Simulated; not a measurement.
# Response to strain in BeSe

The reference is BeSe in the zinc blende structure (space group F-43m, No. 216).

```
BeSe
1.0
    0.00000     2.54081     2.54081
    2.54081     0.00000     2.54081
    2.54081     2.54081     0.00000
Be Se
1 1
Cartesian
  0.00000   0.00000   0.00000
  1.27041   1.27041   1.27041
```

Cartesian axes are those of the cell as printed.

Strains are applied to the cell and any free atomic positions relax; under biaxial strain the out-of-plane vector relaxes too.

Computed with plane-wave PAW DFT at the LDA level (unnamed code 420 eV), spin-orbit coupling left out.

Candidates:
(a) biaxial strain +2.08 %, plane normal [111], relaxed out of plane
(b) biaxial strain +0.42 %, plane normal [111], relaxed out of plane
(c) biaxial strain +1.67 %, plane normal [111], relaxed out of plane
(d) biaxial strain −1.67 %, plane normal [111], relaxed out of plane
(e) biaxial strain +1.25 %, plane normal [111], relaxed out of plane

Question: Order them by out-of-plane strain, highest first.

Answer: (d) biaxial strain −1.67 %, plane normal [111], relaxed out of plane (+0.70 %), (b) biaxial strain +0.42 %, plane normal [111], relaxed out of plane (-0.18 %), (e) biaxial strain +1.25 %, plane normal [111], relaxed out of plane (-0.52 %), (c) biaxial strain +1.67 %, plane normal [111], relaxed out of plane (-0.69 %), (a) biaxial strain +2.08 %, plane normal [111], relaxed out of plane (-0.84 %)

No phonon test of stability was made.
